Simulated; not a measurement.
We look at the surface energy of the YN(100) slab, the mean of its two faces. Reaction: 4 YN (rock salt) → cell A.

Cell A: a slab of YN (rock salt, Fm-3m) cut along (100), 8 atoms, oblique cell of 3.47 × 4.91 Å (12.0 Å²), symmetry P4/nmm within 0.02 Å, 7.2 Å thick under 16 Å of vacuum, in-plane vectors held at the crystal's; planes from bottom to top: YN × 4; all atoms within 0.5 Å of the crystal's sites, in a cell too small to show a reconstruction; spin state with PBE: run without spin, k-point mesh 12×9×1.
```xyz
8
Lattice="3.4689 0.0000 0.0000 -3.4689 3.4689 0.0000 0.0000 0.0000 23.3586" Properties=species:S:1:pos:R:3 pbc="T T T"
N      0.0000     0.0000     8.1055
N     -1.7344     1.7344    10.4228
N      0.0000     0.0000    12.9358
N     -1.7344     1.7344    15.2531
Y      0.0000     0.0000    10.4497
Y     -1.7344     1.7344     8.0647
Y      0.0000     0.0000    15.2939
Y     -1.7344     1.7344    12.9089
```

Reference: YN (rock salt, Fm-3m), 2 atoms in the cell, the relaxed perfect crystal repeated, atoms not moved again, k-point mesh 12×9×12 on the run's own vectors.

Computed with an electronic-structure code (plane waves, PAW), the program's default PAW set, cutoff 420 eV, 500 eV for r2SCAN. The structures are at rest with PBE, within the held lattices; other levels are single points on them. HSE06 runs on coarser k-point meshes, mended by the PBE difference between the two meshes. Neutral cells; Fermi-Dirac smearing of at most 0.05 eV in the solids, energies taken to zero width. The lattices are those relaxed with PBE, so at other levels the solids can be strained, which adds to the spread. A dispersion term (D3(BJ), or D4 for r2SCAN) was computed beside these levels and is taken off wherever the name lacks it. No zero-point or thermal terms. The structures are the rest points that the relaxations reached, not proven lowest. Values are for these cell sizes.

What is the computed value (HSE06)?

1.09 J/m², for 4 YN (rock salt) → cell A.

What do the other levels give, and how wide is the spread?


```tsv
Level	value (J/m²)	less HSE06
r2SCAN	1.14	0.05
```

The two levels shown differ by 0.05 J/m², with r2SCAN the higher.

The program is a code for electronic structure.
